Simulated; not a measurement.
For Bi (P2/m, No. 10; start mp-1096851; another form than the element's usual one), LDA (PAW) gives:

| Quantity | Value |
|---|---|
| bulk modulus B0 | 53.9 GPa |
| cohesive energy | 3.45 eV/atom |

Question: What does r²SCAN (PAW) give for the same quantities?

Answer: 
- bulk modulus: 51.0 GPa (falls by 5.4 %)
- cohesive energy: 2.22 eV/atom (decreases by 1.23 eV/atom)

Changes are worked out from the printed values.

Unless a cell is named, each level is at its own relaxed cell (LDA 32.62, r²SCAN 34.44 Å³/atom).

Levels without +SOC leave out spin–orbit coupling, which shifts energies and cells of such heavy elements.

Caveats: the bulk modulus is −V dP/dV from two cells at ±2 % in volume, whose shape and atoms relaxed under LDA but stayed as scaled from the relaxed cell under r²SCAN, so part of the small change in bulk modulus can come from this; the relaxation could not lower the start's symmetry, so the cell can be a saddle point above a distorted one (LDA, r²SCAN). The program's density-functional and Hartree–Fock values are scalar-relativistic unless marked +SOC, with PAW data made under PBE.

A start named mp-… is a Materials Project structure, which can be a computed phase never made.
